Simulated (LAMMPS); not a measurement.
Quenches with several potentials: a melt of SiC (zinc blende), cooled from 4350 K to 300 K at 3e+12 K/s, at zero pressure.

Models:
- SiC.gw: classical MD, pair style gw, file SiC.gw (LAMMPS)
- SiCGe.tersoff-Si(D)-C: classical MD, pair style tersoff, file SiCGe.tersoff (SiCGe.tersoff-Si(D)-C) (LAMMPS); Tersoff, Phys Rev B, 39, 5566 (1989)
- SiC_Erhart-Albe.tersoff: classical MD, pair style tersoff, file SiC_Erhart-Albe.tersoff (LAMMPS); Erhart and Albe, Phys Rev B, 71, 035211 (2005)

```csv
potential,state,density,coordination number of C by Si,energy above the crystal,rough cost (ms per atom and simulated ps)
SiC.gw,glass,3.12 g/cm³ (one sample),3.87 (counted to 2.30 Å),0.239 eV/atom,3 to 10
SiCGe.tersoff-Si(D)-C,glass,2.39 g/cm³ (one sample),1.64 (counted to 2.34 Å),0.447 eV/atom,3 to 10
SiC_Erhart-Albe.tersoff,glass,2.31 g/cm³ (one sample),2.04 (counted to 2.42 Å),0.497 eV/atom,3 to 10
```

Costs are rough: whole-run CPU time with set-up and analysis, from shared machines, in bands a factor of about three wide.

Caution: at ambient pressure real SiC sublimes or decomposes before or as it melts, so this liquid is the model's.
